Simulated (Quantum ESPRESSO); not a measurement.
**Input and output of a self-consistent single point for Cu3Au (Pm-3m, 4 atoms in the cell) (Quantum ESPRESSO)**

Computed with PBE, PSlibrary PAW (PBE) pseudopotentials (plane waves; Quantum ESPRESSO 7.5).

The input file:

```fortran
&control
   calculation = 'scf',
   prefix = 'Cu3Au',
   outdir = './work',
   pseudo_dir = './',
   tprnfor = .true.,
   tstress = .true.,
/
&system
   ibrav = 0,
   nat = 4,
   ntyp = 2,
   ecutwfc = 50,
   ecutrho = 450,
   occupations = 'smearing',
   smearing = 'gauss',
   degauss = 0.0073499,
/
&electrons
   conv_thr = 1.0d-10,
   mixing_beta = 0.7,
/
ATOMIC_SPECIES
Cu    63.5460  Cu.pbe-dn-kjpaw_psl.1.0.0.UPF
Au   196.9666  Au.pbe-n-kjpaw_psl.1.0.0.UPF
ATOMIC_POSITIONS crystal
Cu    0.0000000000    0.5000000000    0.5000000000
Cu    0.5000000000    0.0000000000    0.5000000000
Cu    0.5000000000    0.5000000000    0.0000000000
Au    0.0000000000    0.0000000000    0.0000000000
K_POINTS automatic
12 12 12  0 0 0
CELL_PARAMETERS angstrom
   3.6584410000     0.0000000000     0.0000000000
   0.0000000000     3.6584410000     0.0000000000
   0.0000000000     0.0000000000     3.6584410000
```

Output (repeated stretches shortened):

```
     file Cu.pbe-dn-kjpaw_psl.1.0.0.UPF: wavefunction(s)  4S 3D renormalized
     file Au.pbe-n-kjpaw_psl.1.0.0.UPF: wavefunction(s)  6S 5D renormalized
     Message from routine setup:
     using ibrav=0 with symmetry is DISCOURAGED, use correct ibrav instead
     G-vector sticks info
     --------------------
     sticks:   dense  smooth     PW     G-vecs:    dense   smooth      PW
     Sum        1709     761    241                52971    15791    2721

     bravais-lattice index     =            0
     lattice parameter (alat)  =       6.9135  a.u.
     unit-cell volume          =     330.4340 (a.u.)^3
     number of atoms/cell      =            4
     number of atomic types    =            2
     number of electrons       =        44.00
     number of Kohn-Sham states=           26
     kinetic-energy cutoff     =      50.0000  Ry
     charge density cutoff     =     450.0000  Ry
     scf convergence threshold =      1.0E-10
     mixing beta               =       0.7000
     number of iterations used =            8  plain     mixing
     Exchange-correlation= SLA  PW   PBX  PBC
                           (   1   4   3   4   0   0   0)

     crystal axes: (cart. coord. in units of alat)
               a(1) = (   1.000000   0.000000   0.000000 )
               a(2) = (   0.000000   1.000000   0.000000 )
               a(3) = (   0.000000   0.000000   1.000000 )

     reciprocal axes: (cart. coord. in units 2 pi/alat)
               b(1) = (  1.000000  0.000000  0.000000 )
               b(2) = (  0.000000  1.000000  0.000000 )
               b(3) = (  0.000000  0.000000  1.000000 )

     ./Cu.pbe-dn-kjpaw_psl.1.0.0.UPF
     Pseudo is Projector augmented-wave + core cor, Zval = 11.0
     Shape of augmentation charge: PSQ
     Using radial grid of 1199 points,  6 beta functions with:
     Q(r) pseudized with 0 coefficients

     ./Au.pbe-n-kjpaw_psl.1.0.0.UPF
     Pseudo is Projector augmented-wave + core cor, Zval = 11.0
     Shape of augmentation charge: PSQ
     Using radial grid of 1279 points,  6 beta functions with:
     Q(r) pseudized with 0 coefficients

     atomic species   valence    mass     pseudopotential
     Cu               11.00    63.54600     Cu( 1.00)
     Au               11.00   196.96660     Au( 1.00)

     48 Sym. Ops., with inversion, found

   Cartesian axes

     site n.     atom                  positions (alat units)
         1        Cu     tau(   1) = (   0.0000000   0.5000000   0.5000000  )
         2        Cu     tau(   2) = (   0.5000000   0.0000000   0.5000000  )
         3        Cu     tau(   3) = (   0.5000000   0.5000000   0.0000000  )
         4        Au     tau(   4) = (   0.0000000   0.0000000   0.0000000  )

     number of k points=    84  Gaussian smearing, width (Ry)=  0.0073
                       cart. coord. in units 2pi/alat
        k(    1) = (   0.0000000   0.0000000   0.0000000), wk =   0.0011574
        k(    2) = (   0.0000000   0.0000000   0.0833333), wk =   0.0069444
        k(    3) = (   0.0000000   0.0000000   0.1666667), wk =   0.0069444
   [... 81 lines left out ...]

     Dense  grid:    52971 G-vectors     FFT dimensions: (  48,  48,  48)

     Smooth grid:    15791 G-vectors     FFT dimensions: (  32,  32,  32)

     Initial potential from superposition of free atoms

     starting charge      43.9992, renormalised to      44.0000

     Self-consistent Calculation

     iteration #  1     ecut=    50.00 Ry     beta= 0.70
     Davidson diagonalization with overlap
     ethr =  1.00E-02,  avg # of iterations =  2.5

     Threshold (ethr) on eigenvalues was too large:
     Diagonalizing with lowered threshold

     Davidson diagonalization with overlap
     ethr =  6.40E-04,  avg # of iterations =  2.3

     total energy              =   -1414.22760473 Ry
     estimated scf accuracy    <       0.34588554 Ry

     iteration #  2     ecut=    50.00 Ry     beta= 0.70
     Davidson diagonalization with overlap
     ethr =  7.86E-04,  avg # of iterations =  3.7

     total energy              =   -1414.32290872 Ry
     estimated scf accuracy    <       0.49741150 Ry

     iteration #  3     ecut=    50.00 Ry     beta= 0.70
     Davidson diagonalization with overlap
     ethr =  7.86E-04,  avg # of iterations =  2.0

     total energy              =   -1414.39915864 Ry
     estimated scf accuracy    <       0.07306121 Ry

   [... 10 blocks of this kind left out ...]

     iteration # 14     ecut=    50.00 Ry     beta= 0.70
     Davidson diagonalization with overlap
     ethr =  1.56E-11,  avg # of iterations =  4.1

     total energy              =   -1414.41828962 Ry
     estimated scf accuracy    <          1.7E-10 Ry

     iteration # 15     ecut=    50.00 Ry     beta= 0.70
     Davidson diagonalization with overlap
     ethr =  3.78E-13,  avg # of iterations =  3.8

     End of self-consistent calculation

          k = 0.0000 0.0000 0.0000 (  1935 PWs)   bands (ev):

     4.8813   8.2225   8.2225   9.1487   9.1487   9.1487  10.2143  11.8418
    11.8418  11.8418  12.8127  12.8127  13.4581  13.5313  13.5313  13.6300
    13.6300  13.6300  13.8215  13.8215  13.8215  16.3513  16.3513  16.3513
    21.6787  23.3440

          k = 0.0000 0.0000 0.0833 (  1967 PWs)   bands (ev):

     4.9700   8.2574   8.2687   9.1683   9.1720   9.1720  10.2372  11.8155
    11.8603  11.8603  12.7809  12.8240  13.4323  13.4899  13.4927  13.4927
    13.5073  13.6299  13.6919  13.6919  13.8210  15.8565  16.6558  16.6558
    21.9193  23.3130

   [... 82 blocks of this kind left out ...]

     the Fermi energy is    15.2680 ev

!    total energy              =   -1414.41828962 Ry
     estimated scf accuracy    <          1.3E-11 Ry
     smearing contrib. (-TS)   =      -0.00037107 Ry
     internal energy E=F+TS    =   -1414.41791855 Ry

     The total energy is F=E-TS. E is the sum of the following terms:
     one-electron contribution =     -63.89928543 Ry
     hartree contribution      =      98.76238976 Ry
     xc contribution           =    -166.22764451 Ry
     ewald contribution        =    -320.97907004 Ry
     one-center paw contrib.   =    -962.07430833 Ry

     convergence has been achieved in  15 iterations

     Forces acting on atoms (cartesian axes, Ry/au):

     atom    1 type  1   force =     0.00000000    0.00000000    0.00000000
   [... zero for the other atoms too ...]

     Total force =     0.000000     Total SCF correction =     0.000000

          total   stress  (Ry/bohr**3)                   (kbar)     P=      175.58
   0.00119356   0.00000000   0.00000000          175.58        0.00        0.00
   0.00000000   0.00119356   0.00000000            0.00      175.58        0.00
   0.00000000   0.00000000   0.00119356            0.00        0.00      175.58

   JOB DONE.
```

The run converged in 15 iterations.

The starting cell comes from a database of computed structures (which also holds hypothetical and non-ambient phases and stackings), without a prior relaxation at this level. Its lattice was rescaled by a random factor within 2.5 % of one. Spin polarisation is off. With a pressure of about 18 GPa the cell is away from its equilibrium volume at this level.

Cost on one core of a shared machine: roughly 80 s.
